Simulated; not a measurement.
zinc blende GaP, (001) cell, strained to GaAs -1.0% (held in plane at the lattice of GaAs strained by -1 %): strain +3.34 and +3.34 % in plane, -2.86 % along the normal after relaxing.

```
CELL_PARAMETERS angstrom
      4.02353     0.00000     0.00000
      0.00000     4.02353     0.00000
      0.00000     0.00000     5.34865
ATOMIC_POSITIONS crystal
  Ga 0.00000 0.00000 0.00000
  P  0.50000 0.00000 0.25000
  Ga 0.50000 0.50000 0.50000
  P  0.00000 0.50000 0.75000
```

Methods: PBE (plane waves to 420 eV, PAW); r2SCAN (plane waves to 500 eV, PAW); PBE with spin-orbit coupling (plane waves to 420 eV, PAW); HSE06 (plane waves to 420 eV, PAW); HSE06 with spin-orbit coupling (plane waves to 420 eV, PAW). Geometries and values that name no level are of the first. Values not marked SOC have no spin–orbit coupling; PBE gaps are too small against experiment. Its k-point mesh 8×8×6, Fermi–Dirac width 0.01 eV. HSE06 ran on meshes of its own (5×5×4, 4×4×3); its edges and gaps are taken over the mesh and over extra points off it, mostly where PBE has its edges.

All levels ran on one geometry.

| level | mesh | gap (eV) | valence edge over the mean potential (eV) | conduction edge (eV) |
|---|---|---|---|---|
| PBE | 8×8×6 | 1.06 | 3.24 | 4.30 |
| r2SCAN | 8×8×6 | 1.36 | 3.06 | 4.42 |
| HSE06 | 5×5×4 | (withheld) | (withheld) | (withheld) |
| PBE+SOC | 8×8×6 | 1.05 | 3.24 | 4.30 |
| HSE06+SOC | 4×4×3 | (withheld) | (withheld) | (withheld) |

What belongs in the gaps?


- HSE06, gap (eV): 1.84
- HSE06, valence edge over the mean potential (eV): 2.83
- HSE06, conduction edge (eV): 4.67
- HSE06+SOC, gap (eV): 1.94
- HSE06+SOC, valence edge over the mean potential (eV): 2.84
- HSE06+SOC, conduction edge (eV): 4.78
